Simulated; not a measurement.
# SnSe2: tensor shear ε_xz = +0.86 %

The parent structure is SnSe$_{2}$ in the CdI2 type structure (space group P-3m1, No. 164; a = 3.7936 Å, c = 5.7438 Å; layered, stacked along the Cartesian z axis). Axes: x lies along a and z along c of the hexagonal cell.

One thing is altered: tensor shear ε_xz = +0.86 % (engineering shear γ = 0.0172), atoms relaxed at fixed cell.

Computed with an electronic-structure code, PBEsol-D3(BJ), PAW, cutoff 420 eV, without spin-orbit coupling. Γ-centred 10×10×6 mesh, Fermi–Dirac width 0.05 eV.

```tsv
quantity	base	changed	shift
volume per atom	23.86 Å³	23.86 Å³	0.00 Å³
shortest interatomic distance	2.704 Å	2.697 Å	-0.007 Å
energy relative to the base (free energy F)	0 meV/atom	+0.3 meV/atom	+0.3 meV/atom
pressure (mean of the normal stresses, compression positive)	0.0 GPa	0.0 GPa	0.0 GPa
band gap	zero	zero	–
largest internal atomic displacement	–	0.018 Å	–
stress (xx, yy, zz, yz, xz, xy; compression positive) (rough)	–	(0.0, 0.0, 0.0, 0.0, -0.2, 0.1) GPa	–
```

Without a gap, meshes like the base's 10×10×6 leave anisotropic stresses uncertain by several tenths of a GPa, and small strain energies with them. The cells carry an imposed strain or load. Stability against distortions was not tested. All final runs are without spin polarisation. Gaps under 0.05 eV, about the width of the smearing, are given as zero. PBEsol-D3(BJ) binds the layers too strongly here, so c is clearly shorter than in real SnSe2. The zero gap is a result of the method, as PBEsol underestimates gaps and the short c narrows the gap further: real SnSe2 is a semiconductor.
